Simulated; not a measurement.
Consider this model of amorphous Si$_{24}$O$_{48}$C.

```xyz
73
Lattice="10.6096 0.0310 0.0049 0.0314 10.5419 -0.1148 0.0065 -0.1158 9.8137" Properties=species:S:1:pos:R:3 pbc="T T T"
Si     9.4326     0.2092     0.4440
Si     9.0707     6.5765     5.8186
Si     0.8551    10.4838     2.4323
Si     5.2479     2.4651     1.4814
Si     4.5377     7.6704     1.3017
Si     4.4731     3.7431     5.7969
Si     3.9993    10.4359     2.7830
Si    10.4004     4.1407     6.7620
Si    10.4575     8.5880     4.3852
Si     2.4622     5.2548     7.5153
Si     6.0601     9.4583     6.6938
Si     3.9231     0.6768     5.3288
Si    10.2246     2.5066     4.0708
Si     1.8652     4.0784     0.5377
Si     7.7500     6.4505     3.2092
Si     3.5821     8.0843     8.1833
Si     4.9794     5.1393     2.9863
Si     9.0093     2.9691     9.2046
Si     1.4633     9.8218     6.5848
Si     6.0177     3.7034     8.6249
Si     9.9970     4.7093     1.8752
Si     7.4616     9.1617     4.1251
Si     9.0892     9.2466     7.6095
Si     7.7122     1.2101     2.8625
O      9.0825     7.7088     7.0115
O      8.6566     2.0608     3.8885
O      5.5303     3.6836     7.0651
O      3.5619     7.9835     0.0093
O      0.3505     0.2678     1.0180
O      2.3710     9.1087     7.7569
O      4.5767     3.7858     2.1715
O      9.2145     9.2941     9.2506
O      0.9309     5.2625     6.9711
O      2.4330    10.2337     2.4312
O      6.5454     5.4841     2.7175
O      4.2396     2.2796     5.1143
O     10.5817     2.9795     5.6045
O      7.5923     3.3827     8.5522
O      9.1254     5.0696     6.4092
O      7.5490     9.8508     7.3148
O      6.4038     8.6915     5.2846
O      9.1432     3.7446     0.8670
O      0.7121     5.1983     1.0594
O     10.5018    10.0768     7.1448
O     10.2498     7.0003     4.7290
O      0.4959     1.1719     3.5983
O      0.1715     9.0456     2.8636
O      6.0004     7.3050     0.5733
O      7.6668     6.2942     9.1957
O      5.1062     0.2012     6.3844
O      4.4422     1.1102     1.8759
O      5.3099     2.6273     9.6631
O      6.8897     0.0899     3.7380
O      9.0890     1.3568     9.3067
O     10.2193     3.4060     8.2044
O      7.7657     6.3977     4.8475
O      4.7964     4.8261     4.5925
O      4.6896     9.0116     2.2403
O      8.4967     0.2919     1.7752
O      1.1729     8.9309     5.2528
O      5.6695     5.2090     9.3292
O      5.0898     8.5614     7.6882
O      3.2311     6.6822     7.4180
O      6.7501     2.2715     2.1002
O      9.0714     5.9307     2.4136
O      9.0009     9.3310     4.7279
O      7.5041     8.0523     2.9184
O      4.1346     6.4083     2.3097
O      3.0902     4.1835     6.4832
O      2.4379     0.4729     6.0989
O      2.5435     4.7359     9.0531
O     10.5153     3.8014     3.1317
C      6.5346     6.2326     9.6005
```

Method: PBE, scalar-relativistic without spin-orbit coupling (plane waves to 420 eV, PAW).

A CHGNet melt-quench gave the starting glass, which DFT then relaxed. O atoms were pushed apart under 1.9 Å during the dynamics, to hinder bonds among them. The hot cell started wider than the set density and was brought back towards it in steps. It is the lowest in DFT energy of 2 quenches. It is a model cell: composition and starting density were chosen by hand, and all elements were melted together. No dispersion term was used. Its density started from a set value of 2.20 and ended at 2.20 g/cm³. The quench (nominally 320 K/ps over its main leg) was far faster than any real one, so the model tends to hold more defects than a real film. One small periodic cell is one sample of the glass; other quenches scatter about these values. The volume was held where the preparation left it and the shape relaxed, at a PBE pressure of -1.5 GPa (tension). Stress components on the final sampling reach 2.7 GPa. Cycles of charging lowered its energy after that relaxation.

Neighbours within Si-Si 2.60 Å, Si-O 1.90 Å, Si-C 2.19 Å, O-O 1.58 Å, O-C 1.70 Å, C-C 1.78 Å count as bonded. Two cations that share two anions don't count as bonded, nor two that share one unless they lie closer than Si-Si 2.38 Å, Si-C 2.00 Å, C-C 1.63 Å.

Task: Give the coordination numbers, mean bond lengths and angles.

Result: 
```
Item                                                   Result
-----------------------  ------------------------------------
Mean coordination of Si            3.92 (1 with 2, 23 with 4)
Mean coordination of O             1.98 (1 with 1, 47 with 2)
Mean coordination of C                        3.00 (1 with 3)
Mean Si-O bond           1.642 Å (spread 0.020 Å, 92 counted)
Mean O-C bond             1.306 Å (spread 0.073 Å, 3 counted)
Mean Si-Si bond           2.554 Å (spread 0.000 Å, 1 counted)
Bond angle at Si                     mean 109.4°, spread 5.3°
Bond angle at O                     mean 140.6°, spread 10.3°
```

Task: Which atoms depart from the most common coordination of their element?

Result: Si14 has 2 (O71 1.65 Å, O43 1.69 Å); O49 has 1 (C73 1.20 Å).
